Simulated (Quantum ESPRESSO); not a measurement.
Troubleshooting Quantum ESPRESSO: a failed run on TeW₃O₁₂ (P1, 16 atoms in the cell). The aim is a self-consistent single point with DFT, LDA (PZ), plane waves, GBRV 1.5 ultrasoft (LDA) pseudopotentials.

Cell that was meant: a = 5.1400 Å, b = 5.3129 Å, c = 7.3813 Å, α = 87.53°, β = 90.00°, γ = 89.99°.

Part of the input:

```fortran
Te   127.6000  te_lda_v1.uspp.F.UPF
W    183.8400  w_lda_v1.2.uspp.F.UPF
O     15.9990  o_lda_v1.2.uspp.F.UPF
ATOMIC_POSITIONS crystal
Te    0.4991500000    0.5016500000    0.5011800000
W     0.0047400000    0.0024200000    0.4805400000
W     0.4940100000    0.4606100000    0.0013000000
```

Output (repeated stretches shortened):

```
 %%%%%%%%%%%%%%%%%%%%%%%%%%%%%%%%%%%%%%%%%%%%%%%%%%%%%%%%%%%%%%%%%%%%%%%%%%%%%%
     Error in routine cell_base_init (1):
     ibrav=0: must read cell parameters
 %%%%%%%%%%%%%%%%%%%%%%%%%%%%%%%%%%%%%%%%%%%%%%%%%%%%%%%%%%%%%%%%%%%%%%%%%%%%%%

     stopping ...
```

Question: From the messages shown, name the fault and mend the input.

Answer: The fault is no cell vectors for a free lattice. A free lattice needs its vectors. To fix it, add the cell. The program stopped before any SCF iteration.

An input that runs soundly differs in these lines (not the only fix; some lines may just follow from the change or write a value another way):
```diff
+CELL_PARAMETERS angstrom
+   5.1400500000     0.0000000000     0.0000000000
+   0.0010480000     5.3129100000     0.0000000000
+   0.0003090000     0.3186200000     7.3743900000
```

With that input, the run converged in 19 iterations: free energy E − TS -12135.2174 eV; top of the valence band (on the code's own zero) 6.24 eV; gap on the k-point mesh 1.80 eV; pressure 0.24 GPa; largest force (vector length) 1.924 eV/Å (DFT, LDA (PZ), plane waves, GBRV 1.5 ultrasoft (LDA) pseudopotentials).

On the sound input: the starting cell comes from a database of computed structures (which also holds hypothetical and non-ambient phases and stackings), without a prior relaxation at this level. Spin-orbit coupling is off. Forces in this geometry exceed 1 eV/Å.
